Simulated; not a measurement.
Take C in the diamond structure (space group Fd-3m, No. 227; a = 3.572 Å) as the base. Axes: x, y, z lie along the cube axes.

All numbers come from plane-wave PAW DFT at the PBE level (unnamed code 420 eV), spin-orbit coupling left out, earlier PAW set.

Base values:

```
Quantity     Value
--------  --------
Band gap   4.13 eV
Pressure  0.00 GPa
```

The change: biaxial strain +1.00 %, plane normal [001], relaxed out of plane (Cartesian); in-plane vectors clamped, the third vector and the atoms free.

Question: What does the calculation give for the energy relative to the base after the change?

Answer: The energy grows by 4.0 meV/atom.

Question: How does this affect the band gap?

Answer: The band gap decreases by 0.35 eV (4.13 eV → 3.78 eV).

Question: What does the calculation give for the pressure after the change?

Answer: The pressure (mean of the normal stresses, compression positive) goes from zero to -7.35 GPa.

No phonon test of stability was made.
